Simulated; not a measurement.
Starting structure for a constructed model of the (111) surface of fcc Ni, ferromagnetic, (√3x√3)R30° surface alloy, Au on one Ni site of the top plane (bottom of the slab: a bare face, its two planes held).

```yaml
crystal:
  lattice:
    - [3.73286, 2.15517, 0.00000]
    - [-3.73286, 2.15517, 0.00000]
    - [0.00000, 0.00000, 26.50000]
  atoms:
    - { symbol: Ni, position: [0.00000, 0.66667, 0.30786] }
    - { symbol: Ni, position: [0.33333, 0.33333, 0.30786] }
    - { symbol: Ni, position: [0.66667, 0.00000, 0.30786] }
    - { symbol: Ni, position: [0.00000, 0.33333, 0.38453] }
    - { symbol: Ni, position: [0.33333, 0.00000, 0.38453] }
    - { symbol: Ni, position: [0.66667, 0.66667, 0.38453] }
    - { symbol: Ni, position: [0.00000, 0.00000, 0.46121] }
    - { symbol: Ni, position: [0.33333, 0.66667, 0.46121] }
    - { symbol: Ni, position: [0.66667, 0.33333, 0.46121] }
    - { symbol: Ni, position: [0.00000, 0.66667, 0.53789] }
    - { symbol: Ni, position: [0.33333, 0.33333, 0.53789] }
    - { symbol: Ni, position: [0.66667, 0.00000, 0.53789] }
    - { symbol: Ni, position: [0.00000, 0.33333, 0.61456] }
    - { symbol: Ni, position: [0.33333, 0.00000, 0.61456] }
    - { symbol: Ni, position: [0.66667, 0.66667, 0.61456] }
    - { symbol: Au, position: [0.00000, 0.00000, 0.69214] }
    - { symbol: Ni, position: [0.33333, 0.66667, 0.69214] }
    - { symbol: Ni, position: [0.66667, 0.33333, 0.69214] }
```

Method: PBE (plane waves to 420 eV, PAW).

Slab: 18 atoms, 10.2 Å thick at the start (thin: gaps and levels are the slab's own); k 10x10x1, smearing 0.1 eV, dipole-corrected; 6 atoms held, the rest relaxed; start symmetry kept, larger cells not searched; spin-polarised, no spin-orbit, no U. Held atoms (counted from 1): 1, 2, 3, 4, 5, 6.

### Question
Which atoms move most when this structure relaxes, how far, and what energy is gained?

### Answer
the energy falls by 0.30 eV. The run ends with a moment of 10.9 μB a cell. It is one candidate, not shown to be the stable structure of the face. Moves over a fifth of the largest (Å, atoms counted from 1):

```csv
atom,Δx,Δy,Δz
Au16,0.00,0.00,0.38
```

Path of the relaxation:

```tsv
step	E − E_final (eV)	largest force component (eV/Å)
1	0.298	2.042
2	0.108	0.928
3	0.007	0.149
4	0.000	0.027
5	0.000	0.001
```
